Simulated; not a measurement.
Cell and atoms of liquid or glassy (it is in mid-quench) Si30C12N24: The frame is taken from the quench, at a set temperature of 2392 K (mean kinetic temperature of the ramp that ends there 2623 K), run with the CHGNet potential and a short-range wall. N atoms were pushed apart under 1.9 Å during the dynamics, to hinder bonds among them. The volume is set by the preparation, not predicted. It is a model cell: composition and starting density were chosen by hand, and all elements were melted together. Levels lie close to the Fermi energy in this frame, and no moments were tried. The stretch lasted under a few ps.

```xyz
66
Lattice="9.3902 0.0000 0.0000 0.0000 9.3902 0.0000 0.0000 0.0000 9.3902" Properties=species:S:1:pos:R:3 pbc="T T T"
Si     1.3269     5.9425     7.2570
Si     1.1108     0.6391     3.4392
Si     4.0032     5.6106     2.5159
Si     7.6520     2.6263     6.8249
Si     9.1913     3.5760     3.6641
Si     1.8730     5.0645     0.8558
Si     5.1345     3.8663     7.6215
Si     5.9662     3.6174     3.7295
Si     0.6595     9.3191     5.6202
Si     6.0023     0.8244     0.0022
Si     3.6090     0.0172     6.0238
Si     7.9071     8.8035     3.5790
Si     7.5095     4.1773     0.9163
Si     2.1766     1.8741     1.6709
Si     4.0068     2.9035     4.1484
Si     9.0723     5.7046     5.5222
Si     7.9040     8.6934     8.6615
Si     7.8715     7.4190     5.6507
Si     7.0678     6.1864     3.0016
Si     0.8846     2.6803     0.2740
Si     4.4392     2.2233     1.3124
Si     1.1292     8.2128     7.5603
Si     7.2097     1.5577     2.6668
Si     5.8944     0.8600     6.0578
Si     2.5706     2.8710     6.1801
Si     2.8450     7.9991     3.8198
Si     5.1530     5.5838     0.5480
Si     9.3517     6.1797     9.0286
Si     5.7695     7.4278     7.6204
Si     6.9222     5.2728     6.9369
C      4.8730     8.2774     2.8430
C      2.1013     4.9685     3.0844
C      3.1385     3.6729     7.6311
C      7.2589     5.9597     1.1722
C      3.4449     9.1132     8.9643
C      8.1416     2.0484     8.6111
C      5.4745     3.8538     0.2367
C      7.1194     6.7902     9.2806
C      1.6342     3.9168     3.9217
C      8.8592     5.4475     7.2767
C      2.1505     4.5347     8.3594
C      0.2221     1.8769     4.5306
N      6.6926     0.4022     4.6251
N      6.7258     3.7246     5.4849
N      5.4935     1.8529     2.5671
N      8.6411     8.4270     6.8789
N      1.1207     1.8790     5.9719
N      8.4471     5.1215     3.9117
N      4.5894     6.2533     8.4253
N      5.7638     0.0396     7.7531
N      7.6742     7.2249     4.1808
N      1.1198     8.0614     4.3545
N      5.5425     5.2342     3.2060
N      8.7390     1.2080     0.1307
N      2.9771     9.3007     7.7152
N      0.1833     7.7254     8.9964
N      3.2957     2.8635     2.4601
N      7.5546     3.1557     2.7907
N      3.8036     8.8848     3.0608
N      2.5535     3.8307     4.7773
N      6.5443     6.7111     6.3805
N      2.7766     6.1986     3.4809
N      3.6748     1.5327     5.1100
N      4.1282     0.6865     0.3107
N      0.2607     4.0229     1.0072
N      5.8233     7.9408     2.2417
```

Calculation: PBE, scalar-relativistic without spin-orbit coupling (plane waves to 420 eV, PAW). Sampling: the zone centre alone; Fermi-Dirac width 0.1 eV; no spin polarisation. One k-point is coarse where levels lie close to the Fermi energy, as here: forces can move by some tenths of an eV/Å on a denser mesh.

### Question
What static pressure (without the ions' kinetic part) does the frame have on this sampling and cutoff?

### Answer
4.88 GPa

### Question
Give the DFT forces beside those of the CHGNet potential, and the mean absolute difference of the components.

### Answer

| atom | Fx | Fy | Fz | Fx CHGNet | Fy CHGNet | Fz CHGNet |
|---|---|---|---|---|---|---|
| Si1 | 1.75 | -2.29 | -2.29 | 1.14 | -0.70 | -1.10 |
| Si2 | -1.61 | -0.16 | -1.53 | -0.63 | -0.72 | -0.61 |
| Si3 | 0.78 | -1.08 | -0.79 | 1.16 | -0.50 | -0.63 |
| Si4 | -1.59 | -0.48 | -0.54 | -1.11 | -0.27 | -1.38 |
| Si5 | -0.94 | -0.68 | -0.14 | -1.17 | -0.35 | -0.33 |
| Si6 | -2.11 | -0.09 | 0.17 | -1.56 | -0.31 | 0.13 |
| Si7 | -0.29 | 0.72 | 2.63 | -1.33 | 1.19 | 2.93 |
| Si8 | 3.12 | 0.79 | 1.58 | 1.80 | -0.29 | 0.85 |
| Si9 | 0.18 | 1.50 | 2.19 | 0.36 | 1.12 | 0.89 |
| Si10 | 0.33 | -0.68 | -1.37 | -0.53 | -0.74 | -0.95 |
| Si11 | 0.25 | -0.85 | -0.43 | 0.35 | -0.01 | -0.71 |
| Si12 | -0.94 | 4.04 | -0.06 | -1.54 | 1.99 | -0.07 |
| Si13 | 0.15 | -2.76 | -0.91 | -0.29 | -2.24 | 0.15 |
| Si14 | -0.32 | -2.29 | 3.48 | 0.62 | -1.89 | 2.16 |
| Si15 | -2.04 | -1.93 | -1.48 | -0.93 | -0.74 | -0.77 |
| Si16 | 3.62 | -2.00 | -3.01 | 1.49 | -1.29 | -1.86 |
| Si17 | 1.96 | -1.33 | 1.73 | 1.21 | -1.89 | 0.91 |
| Si18 | 1.43 | 3.01 | 9.20 | 1.52 | 2.25 | 8.02 |
| Si19 | -0.27 | -1.49 | -0.02 | -0.20 | -0.85 | -0.40 |
| Si20 | -2.89 | -0.46 | -4.65 | -2.20 | -1.02 | -3.05 |
| Si21 | 3.02 | 1.62 | -1.90 | 1.18 | 1.54 | -1.34 |
| Si22 | 1.11 | 0.53 | 0.30 | 0.17 | -0.05 | 0.31 |
| Si23 | -2.50 | -4.21 | -0.24 | -1.35 | -2.44 | 0.43 |
| Si24 | 0.84 | -0.47 | 0.96 | 0.95 | -0.01 | 0.64 |
| Si25 | -1.39 | -3.11 | -0.42 | -0.62 | -2.36 | -1.47 |
| Si26 | -7.95 | -6.58 | 7.15 | -4.94 | -4.01 | 4.66 |
| Si27 | -0.63 | 1.44 | -1.91 | 0.07 | 2.13 | -1.13 |
| Si28 | -2.76 | -4.81 | 1.05 | -2.49 | -3.33 | 0.41 |
| Si29 | -3.48 | 0.38 | 5.69 | -2.19 | -0.14 | 4.55 |
| Si30 | 1.81 | -6.76 | 1.42 | 1.08 | -5.18 | -0.03 |
| C31 | -0.60 | 1.68 | -1.28 | -0.43 | 0.78 | -0.39 |
| C32 | 0.45 | 3.01 | -3.21 | -0.66 | 3.21 | -3.08 |
| C33 | 0.25 | 1.06 | 1.37 | -0.39 | 2.05 | 2.24 |
| C34 | -1.00 | 2.16 | -1.57 | -0.47 | 2.21 | -2.62 |
| C35 | -0.58 | 2.14 | -0.80 | -0.03 | 2.19 | -0.15 |
| C36 | 0.05 | 0.11 | 1.76 | 1.16 | -1.68 | 2.21 |
| C37 | 0.24 | -2.61 | 0.22 | 0.97 | -3.57 | -0.47 |
| C38 | 1.45 | 0.37 | -0.43 | 1.03 | 0.35 | 1.24 |
| C39 | -3.34 | 4.19 | -3.62 | -1.55 | 2.93 | -2.73 |
| C40 | -1.58 | -1.43 | 2.62 | -0.98 | -1.35 | 1.06 |
| C41 | 1.89 | -2.20 | -0.82 | 2.00 | -1.15 | -0.94 |
| C42 | 1.30 | -0.65 | 1.92 | 1.75 | -0.08 | 2.73 |
| N43 | 1.48 | -0.63 | -0.91 | 1.41 | -0.60 | -0.87 |
| N44 | -0.02 | 0.78 | 0.84 | 0.06 | 0.24 | 2.03 |
| N45 | 1.49 | 0.03 | 0.93 | 0.83 | 0.37 | 0.56 |
| N46 | -0.71 | 1.73 | -1.24 | -0.16 | 1.37 | -1.12 |
| N47 | -2.12 | -1.26 | -1.41 | -2.89 | -1.51 | -2.01 |
| N48 | 1.14 | -1.04 | 0.69 | 1.02 | -0.05 | 1.02 |
| N49 | 1.31 | 1.54 | -0.66 | 1.21 | 0.87 | -0.93 |
| N50 | 1.94 | -3.05 | -1.14 | 0.81 | -1.46 | -1.01 |
| N51 | -2.37 | 2.47 | -9.90 | -1.92 | 1.56 | -8.57 |
| N52 | 0.67 | 2.72 | -1.10 | 0.79 | 2.24 | -0.34 |
| N53 | 1.65 | -0.09 | 1.37 | 0.51 | 0.07 | 0.96 |
| N54 | -0.24 | 1.52 | -3.07 | -0.93 | 2.66 | -3.16 |
| N55 | -0.17 | -1.32 | 1.64 | -0.11 | -0.26 | 1.67 |
| N56 | 0.52 | 8.13 | 0.69 | 1.29 | 5.34 | 0.52 |
| N57 | 0.26 | -0.47 | -0.78 | 0.36 | -0.20 | -0.17 |
| N58 | 1.90 | 2.83 | -1.15 | 1.04 | 2.03 | -0.51 |
| N59 | 3.16 | 3.74 | -3.16 | 1.15 | 3.47 | -2.13 |
| N60 | 3.70 | -1.65 | 3.77 | 3.17 | -1.87 | 3.86 |
| N61 | -2.67 | 3.29 | -2.28 | -1.84 | 2.19 | -2.13 |
| N62 | 0.47 | 2.22 | 0.91 | -1.02 | -0.70 | 0.34 |
| N63 | -0.43 | 2.07 | 2.02 | 0.00 | 0.71 | 2.07 |
| N64 | 0.47 | -0.33 | 0.64 | 0.10 | -1.25 | -1.32 |
| N65 | -1.91 | 1.06 | 1.58 | -0.99 | 1.58 | 1.03 |
| N66 | 3.36 | -1.62 | -0.29 | 3.75 | -1.59 | -0.10 |
(forces in eV/Å)
Mean absolute difference 0.729 eV/Å against an r.m.s. DFT component of 2.39 eV/Å.
